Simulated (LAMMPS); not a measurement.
Consider a symmetric tilt boundary about [001] in Cu (fcc), boundary plane (510) of one grain on (5-10) of the other (0 K).

All values are model results, not measurements: classical force field (static), pair style eam/alloy, file AlCu.eam.alloy (LAMMPS).

```
Item                                                                   Value
------------------------------------  --------------------------------------
boundary energy (lowest found)                                    0.853 J/m²
excess volume                                                         0.25 Å
Σ                                                                         13
rotation about the axis                                              22.62 °
disorientation (full cubic symmetry)                                 22.62 °
largest excess energy of an atom                                     0.30 eV
lattice constant at 0 K                                              3.615 Å
cost                                  about 29 core-seconds (a rough figure)
```

Potential: file AlCu.eam.alloy of the LAMMPS distribution; its header cites Cai and Ye, Phys Rev B, 54, 8398-8410 (1996).
